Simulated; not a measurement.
A periodic model of liquid or glassy (it is in mid-quench) IGZO (In$_{8}$Ga$_{8}$Zn$_{8}$O$_{32}$): The frame is taken from the quench, at a set temperature of 1667 K (mean kinetic temperature of the ramp that ends there 1994 K), run with the CHGNet potential and a short-range wall. O atoms were pushed apart under 1.9 Å during the dynamics, to hinder bonds among them. The volume is set by the preparation, not predicted. It is a model cell: composition and starting density were chosen by hand, and all elements were melted together. Levels lie close to the Fermi energy in this frame, and no moments were tried. The stretch lasted under a few ps.

```xyz
56
Lattice="9.1331 0.0000 0.0000 0.0000 9.1331 0.0000 0.0000 0.0000 9.1331" Properties=species:S:1:pos:R:3 pbc="T T T"
In     4.6220     3.9480     3.7845
In     2.3911     6.0947     1.5739
In     4.9549     0.3429     2.8635
In     0.2069     8.1428     0.7045
In     1.4253     2.3938     2.3792
In     7.8135     4.1226     3.1619
In     6.9208     1.9493     0.7321
In     1.8356     0.0615     4.2690
Ga     8.6799     4.7851     0.0286
Ga     4.1975     4.0598     1.0487
Ga     2.2184     2.1663     8.4160
Ga     6.7864     7.7813     8.4234
Ga     5.3625     1.3709     6.9764
Ga     3.6224     7.3762     5.6708
Ga     3.5560     8.6103     8.6955
Ga     8.0729     5.4567     6.4581
Zn     0.6553     6.4142     4.3317
Zn     0.0511     0.6694     7.0209
Zn     5.9635     6.8668     4.5714
Zn     5.9417     6.5094     1.4813
Zn     8.0054     0.2701     3.5991
Zn     4.7697     4.7883     7.0029
Zn     1.9581     5.7999     7.6448
Zn     1.9969     3.3687     5.6628
O      2.4483     7.3502     4.2806
O      3.8406     1.0003     7.8271
O      8.2291     3.9419     7.5387
O      9.0340     8.6550     4.9883
O      7.2897     5.6119     4.5712
O      5.2649     8.1654     0.1762
O      7.0479     0.3223     7.5354
O      2.3650     3.0388     0.7471
O      4.2365     5.6258     5.1055
O      0.6554     3.4896     3.9730
O      0.4255     6.0784     2.5418
O      3.3062     1.7194     3.5584
O      2.8659     7.4233     7.4753
O      4.6629     8.8695     5.4066
O      6.3181     6.5027     7.0035
O      7.4571     6.3153     0.0654
O      4.8356     2.1877     1.5220
O      5.1685     7.4518     3.0348
O      0.3585     0.3691     2.4146
O      2.9604     4.3905     2.5525
O      0.8421     0.5924     8.6210
O      5.7141     3.0911     8.4488
O      6.0103     4.6674     2.2589
O      4.0471     5.6854     0.5370
O      1.3062     1.9910     6.7300
O      2.6541     8.2445     1.2370
O      2.6897     4.1279     7.3893
O      6.7225     1.2109     2.5604
O      5.2604     2.9419     5.9933
O      0.8540     5.8373     0.0528
O      8.2755     3.3809     1.2250
O      0.4382     6.4726     6.1063
```

Method: PBE, scalar-relativistic without spin-orbit coupling (plane waves to 420 eV, PAW). Sampling: the zone centre alone; Fermi-Dirac width 0.1 eV; no spin polarisation. One k-point is coarse where levels lie close to the Fermi energy, as here: forces can move by some tenths of an eV/Å on a denser mesh.

What static pressure (without the ions' kinetic part) does the frame have on this sampling and cutoff?

31.8 kbar

Which atoms bear the largest forces, and how large is the r.m.s. force component?

Ga10 (5.36 eV/Å along [0.19, -0.98, 0.02]), Ga9 (4.57 eV/Å along [-0.81, -0.58, -0.10]), Ga11 (4.41 eV/Å along [-0.02, -0.32, -0.95]), O54 (4.36 eV/Å along [0.77, 0.64, -0.02]), Ga12 (4.12 eV/Å along [-0.40, 0.15, -0.91]), O52 (3.82 eV/Å along [0.67, -0.27, 0.70]), Zn18 (3.76 eV/Å along [-0.69, -0.25, -0.68]), In7 (3.50 eV/Å along [-0.51, 0.20, -0.84]). The r.m.s. component is 1.37 eV/Å.
